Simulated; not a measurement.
Unnamed-code run on a sheet of TiS₂ (3 atoms in the cell): self-consistent single point.

Computed with PBEsol, PAW files made with PBE (plane waves; the unnamed code).

```yaml
crystal:
  lattice:
    - [3.42375, 0.00000, 0.00000]
    - [-1.71187, 2.96505, 0.00000]
    - [0.00000, 0.00000, 16.78371]
  atoms:
    - { symbol: Ti, position: [0.99754, 0.99573, 0.50225] }
    - { symbol: S, position: [0.33380, 0.66061, 0.58227] }
    - { symbol: S, position: [0.66866, 0.34366, 0.41548] }
```

Reference input (self-consistent single point, DFT, PBE, plane waves, PAW files): basis.ecutwfc = 420 eV; kpoints.mp_grid.grid = 8 8 1; hamiltonian.xc = pbe; hamiltonian.pseudopotentials = {kind: paw} (the program's default PAW files); scf.occupations.method = gaussian; scf.occupations.width = 0.136 eV. This run's input differs from it in these lines:

Unnamed-code input:
```diff
@@ -16,3 +16,3 @@
 hamiltonian:
-  xc: pbe
+  xc: pbesol
   pseudopotentials:
```

Log, with long lists cut:

```
SCF iter   1: F=—  HF=-4248.595191 eV  |F-HF|=—  |Δ(HF+E_count)|=         —  Δρ=4.20e-2  dr2=3.86e0  ethr=3.10e-3  ⟨swp⟩=10.0  Hψ=4166  notcnv=0
all-band conjugate gradients solve this SCF's bands
preconditioner: auto → none
SCF iter   2: F=—  HF=-4249.465148 eV  |F-HF|=—  |Δ(HF+E_count)|=   8.70e-1  Δρ=8.91e-2  dr2=2.65e1  ethr=3.10e-3  ⟨swp⟩=4.1  Hψ=1789  notcnv=0  recentre
   [... lines left out ...]
SCF iter   6: F=—  HF=-4247.631561 eV  |F-HF|=—  |Δ(HF+E_count)|=   1.83e-3  Δρ=3.63e-4  dr2=2.26e-4  ethr=6.99e-5  ⟨swp⟩=2.2  Hψ=767  notcnv=0
SCF iter   7: F=—  HF=-4247.631564 eV  |F-HF|=—  |Δ(HF+E_count)|=   3.66e-6  Δρ=6.26e-5  dr2=1.79e-5  ethr=9.41e-7  ⟨swp⟩=2.8  Hψ=962  notcnv=0
SCF iter   8: F=—  HF=-4247.631522 eV  |F-HF|=—  |Δ(HF+E_count)|=   4.25e-5  Δρ=1.94e-5  dr2=8.13e-7  ethr=7.46e-8  ⟨swp⟩=2.6  Hψ=775  notcnv=0
SCF iter   9: F=-4247.631522 eV  HF=-4247.631522 eV  |F-HF|=1.28e-8  |Δ(HF+E_count)|=   4.54e-7  Δρ=5.10e-6  dr2=4.49e-8  ethr=4.17e-10  ⟨swp⟩=9.9  Hψ=3291  notcnv=0
SCF 1 converged in 9 iterations: F = -4247.631522 eV  dr2 = 4.49e-8
Free energy (F): -4247.631522 eV
Internal energy: -4247.624879 eV  (E = F + TS)
E sigma→0 (E₀):  -4247.628201 eV
Entropy (-TS):   -0.006643 eV (-2.214 meV/atom)
Fermi energy:    -1.243619 eV
--- Forces (eV/Å), atoms counted from 1 ---
  atom   1  Ti     0.02490358    -0.01129101    -0.74456407
  atom   2  S     -0.08616614     0.14940927     0.30724680
  atom   3  S      0.06126674    -0.13808543     0.43739345
--- Stress (GPa, compression-positive) ---
       -1.258257       0.057577      -0.192727
        0.057577      -1.078254       0.377794
       -0.192727       0.377794      -0.211111
  P = ⅓ Tr σ = -0.8492 GPa (-8.492 kbar)
  The stress holds the Pulay correction. Without it, at fixed plane waves, as pw.x and ABINIT print it: P = -0.8592 GPa
```

The run converged in 9 iterations. Against the reference run the largest force goes from 0.771 to 0.745 eV/Å.

The starting cell was generated: these elements placed on a structure prototype, without a prior relaxation; it need not be a known phase or ordering of this composition. Its atoms were displaced at random. Spin polarisation is off, so a magnetic state, if there is one, cannot be reached.
